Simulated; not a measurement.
Consider this model of amorphous Te₂₄O₃₆. The frame is taken from the quench, at a set temperature of 300 K (mean kinetic temperature of the stretch 322 K), run with the CHGNet potential and a short-range wall. O atoms were pushed apart under 1.9 Å during the dynamics, to hinder bonds among them. The volume is set by the preparation, not predicted. It is a model cell: composition and starting density were chosen by hand, and all elements were melted together. Formal charges leave 24 electrons over. Levels lie close to the Fermi energy in this frame, and no moments were tried. The stretch lasted under a few ps.

```
O3Te2
1.0
   10.16806     0.00000     0.00000
    0.00000    10.16806     0.00000
    0.00000     0.00000    10.16806
Te O
24 36
Cartesian
  8.60769   5.81460   2.75340
  1.82914   2.75339   8.70751
  1.56423   0.98340   1.59527
  8.11642   1.15970   4.00484
  2.44692   9.11588   8.81913
  4.85225   0.06784   2.18446
  4.27743   7.00287   3.72451
  0.24042   6.32615   8.93115
  6.04550   3.53953   5.91108
  6.04699   4.22974   2.48144
  7.71539   8.05513   6.23217
  8.94254   3.35899   1.34652
  3.05841   2.15655   4.45348
  3.40761   5.96193   7.52206
  9.42652   1.66462   8.50402
  9.03272   8.61490   1.56841
  6.26325   5.75979   8.61878
  2.68086   5.00704   0.98873
  1.00473   5.67349   4.60588
  0.63033   9.48024   5.67596
  5.15885   9.80253   6.13082
  9.75757   3.81135   6.72412
  6.76007   8.91615   0.04404
  5.23887   1.72659   9.47703
  9.32723   9.77782   4.26019
  2.79771   2.68035   2.67242
  9.26104   8.91162   6.92847
  1.87676   5.98975   2.44534
  5.59401   2.81951   3.96440
  6.89421   9.97264   5.46092
  5.67435   1.79216   6.65623
  2.15472   6.40193  10.00586
  5.02460   8.27610   2.33995
  1.57735   0.85419   4.24849
  7.92692   6.40525   7.72019
  4.94517   8.13030   5.09132
  9.34072   1.67655   2.61268
  4.49298   5.44602   1.67461
  2.45067   1.38142  10.14466
  5.21388   2.56099   1.17981
  6.51304   3.92517   8.02912
  1.18058   7.76977   4.99622
  6.40753   8.69784   7.52927
  3.75478   7.87749   7.99869
  2.85097   9.63067   1.95872
  0.78101   3.40060   5.24260
  5.33365   6.18173   6.90343
  2.87524   5.42419   5.03617
  0.29215   9.72927   0.69387
  9.34809   7.28552   0.07600
  2.30484   9.92114   7.13241
  1.09207   7.86408   8.03290
  4.20534   5.10181   8.97958
  4.24841   0.57070   4.05023
  8.06210   3.60578   5.42867
  4.54942   0.01152   9.48159
  5.70189   5.78831   4.07868
  7.12798   0.07565   2.71608
  6.83147   0.71573  10.14130
  0.47037   5.56687   6.65426
```

Computed with PBE, scalar-relativistic without spin-orbit coupling (plane waves to 420 eV, PAW). Sampling: the zone centre alone; Fermi-Dirac width 0.02 eV; no spin polarisation. One k-point is coarse where levels lie close to the Fermi energy, as here: forces can move by some tenths of an eV/Å on a denser mesh.

Task: What static pressure (without the ions' kinetic part) does the frame have on this sampling and cutoff?

Result: 4.30 GPa

Task: Give the forces on the atoms.

Result: 
```json
[
 {"atom": "Te1", "Fx": "-0.75", "Fy": "-0.15", "Fz": "-0.31"},
 {"atom": "Te2", "Fx": "-0.83", "Fy": "2.03", "Fz": "-1.76"},
 {"atom": "Te3", "Fx": "-1.21", "Fy": "-1.71", "Fz": "1.46"},
 {"atom": "Te4", "Fx": "-0.13", "Fy": "-1.21", "Fz": "-1.04"},
 {"atom": "Te5", "Fx": "0.51", "Fy": "-0.17", "Fz": "0.08"},
 {"atom": "Te6", "Fx": "0.25", "Fy": "-1.28", "Fz": "-0.13"},
 {"atom": "Te7", "Fx": "-1.05", "Fy": "-0.42", "Fz": "-1.16"},
 {"atom": "Te8", "Fx": "-0.19", "Fy": "0.49", "Fz": "0.12"},
 {"atom": "Te9", "Fx": "1.05", "Fy": "0.12", "Fz": "0.56"},
 {"atom": "Te10", "Fx": "0.86", "Fy": "-0.52", "Fz": "-0.81"},
 {"atom": "Te11", "Fx": "-0.22", "Fy": "-0.85", "Fz": "0.96"},
 {"atom": "Te12", "Fx": "-0.37", "Fy": "0.61", "Fz": "-0.04"},
 {"atom": "Te13", "Fx": "-1.89", "Fy": "-0.93", "Fz": "-0.25"},
 {"atom": "Te14", "Fx": "-0.79", "Fy": "0.96", "Fz": "-1.40"},
 {"atom": "Te15", "Fx": "0.13", "Fy": "-1.60", "Fz": "0.78"},
 {"atom": "Te16", "Fx": "0.58", "Fy": "0.34", "Fz": "0.50"},
 {"atom": "Te17", "Fx": "1.43", "Fy": "-0.74", "Fz": "0.22"},
 {"atom": "Te18", "Fx": "0.20", "Fy": "-0.70", "Fz": "2.05"},
 {"atom": "Te19", "Fx": "1.48", "Fy": "0.08", "Fz": "0.26"},
 {"atom": "Te20", "Fx": "0.13", "Fy": "1.02", "Fz": "-0.78"},
 {"atom": "Te21", "Fx": "-0.55", "Fy": "-0.03", "Fz": "1.15"},
 {"atom": "Te22", "Fx": "-0.17", "Fy": "-1.14", "Fz": "0.41"},
 {"atom": "Te23", "Fx": "-0.18", "Fy": "-0.24", "Fz": "-0.22"},
 {"atom": "Te24", "Fx": "0.79", "Fy": "2.30", "Fz": "0.81"},
 {"atom": "O25", "Fx": "-0.27", "Fy": "-0.29", "Fz": "0.02"},
 {"atom": "O26", "Fx": "0.26", "Fy": "0.15", "Fz": "0.25"},
 {"atom": "O27", "Fx": "-1.13", "Fy": "-0.38", "Fz": "0.02"},
 {"atom": "O28", "Fx": "-0.24", "Fy": "-0.72", "Fz": "-0.25"},
 {"atom": "O29", "Fx": "0.01", "Fy": "0.71", "Fz": "-0.10"},
 {"atom": "O30", "Fx": "1.23", "Fy": "-0.51", "Fz": "-0.52"},
 {"atom": "O31", "Fx": "-0.20", "Fy": "0.16", "Fz": "-0.25"},
 {"atom": "O32", "Fx": "-0.87", "Fy": "1.32", "Fz": "-1.11"},
 {"atom": "O33", "Fx": "0.17", "Fy": "-0.22", "Fz": "0.57"},
 {"atom": "O34", "Fx": "0.98", "Fy": "0.43", "Fz": "0.64"},
 {"atom": "O35", "Fx": "0.36", "Fy": "0.57", "Fz": "-0.73"},
 {"atom": "O36", "Fx": "0.30", "Fy": "0.74", "Fz": "1.19"},
 {"atom": "O37", "Fx": "0.18", "Fy": "0.18", "Fz": "-0.14"},
 {"atom": "O38", "Fx": "-0.33", "Fy": "0.51", "Fz": "0.04"},
 {"atom": "O39", "Fx": "0.66", "Fy": "-0.78", "Fz": "0.23"},
 {"atom": "O40", "Fx": "-0.17", "Fy": "-0.25", "Fz": "-0.91"},
 {"atom": "O41", "Fx": "0.39", "Fy": "0.55", "Fz": "0.17"},
 {"atom": "O42", "Fx": "0.01", "Fy": "-0.03", "Fz": "-0.43"},
 {"atom": "O43", "Fx": "-0.45", "Fy": "0.41", "Fz": "-1.23"},
 {"atom": "O44", "Fx": "0.34", "Fy": "-0.23", "Fz": "0.44"},
 {"atom": "O45", "Fx": "-0.20", "Fy": "1.43", "Fz": "-0.37"},
 {"atom": "O46", "Fx": "-0.29", "Fy": "0.35", "Fz": "-0.57"},
 {"atom": "O47", "Fx": "-0.68", "Fy": "-0.52", "Fz": "0.60"},
 {"atom": "O48", "Fx": "0.04", "Fy": "0.03", "Fz": "0.27"},
 {"atom": "O49", "Fx": "0.75", "Fy": "0.24", "Fz": "-0.19"},
 {"atom": "O50", "Fx": "0.19", "Fy": "-0.29", "Fz": "-0.34"},
 {"atom": "O51", "Fx": "0.60", "Fy": "0.74", "Fz": "0.57"},
 {"atom": "O52", "Fx": "-0.46", "Fy": "-1.07", "Fz": "0.59"},
 {"atom": "O53", "Fx": "0.48", "Fy": "-0.76", "Fz": "0.96"},
 {"atom": "O54", "Fx": "0.59", "Fy": "-0.56", "Fz": "0.86"},
 {"atom": "O55", "Fx": "-1.88", "Fy": "-0.15", "Fz": "0.15"},
 {"atom": "O56", "Fx": "-1.15", "Fy": "-1.98", "Fz": "-0.69"},
 {"atom": "O57", "Fx": "0.14", "Fy": "-0.30", "Fz": "-0.53"},
 {"atom": "O58", "Fx": "-0.33", "Fy": "0.67", "Fz": "0.77"},
 {"atom": "O59", "Fx": "1.06", "Fy": "1.15", "Fz": "-0.45"},
 {"atom": "O60", "Fx": "0.82", "Fy": "2.43", "Fz": "-0.99"}
]
```
(forces in eV/Å)
